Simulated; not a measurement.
CdS (Fm-3m, No. 225, 4 atoms in the cell; start mp-1181862; high-pressure phase)

All values below come from PBEsol (plane waves, PAW).

Numerical settings: plane-wave cutoff 520 eV, 10×6×10 k mesh (along the axes of the cell as run), Fermi–Dirac smearing 0.01 eV, scalar-relativistic PAW data made under PBE.

Cell (relaxed at this level):

```cif
data_Cd2S2
_chemical_formula_sum 'Cd2 S2'
_space_group_name_H-M_alt 'P 1'
_space_group_IT_number 1
_cell_length_a 3.81643
_cell_length_b 5.39703
_cell_length_c 3.81631
_cell_angle_alpha 90.000
_cell_angle_beta 90.000
_cell_angle_gamma 90.000
loop_
_space_group_symop_operation_xyz
  'x, y, z'
loop_
_atom_site_label
_atom_site_type_symbol
_atom_site_fract_x
_atom_site_fract_y
_atom_site_fract_z
_atom_site_occupancy
Cd1 Cd 0.50000 0.50000 0.24994 1
Cd2 Cd 0.00000 0.00000 0.75006 1
S1 S 0.50000 0.00000 0.25002 1
S2 S 0.00000 0.50000 0.74998 1
```

For CdS (Fm-3m, No. 225, 4 atoms in the cell; start mp-1181862; high-pressure phase), the band gap comes out as 0.13 eV (on the SCF k mesh) and the bulk modulus B0 is 84.3 GPa.

Note: the relaxation could not lower the start's symmetry, so the cell can be a saddle point above a distorted one; the bulk modulus is −V dP/dV from two relaxed cells at ±2 % in volume.

Spin–orbit coupling is not included.

Static lattice: no zero-point or thermal effects.

Computing time: very roughly 90 core-seconds.

A start named mp-… is a Materials Project structure, which need not be a measured phase.

The program is a quantum-chemistry and plane-wave code.
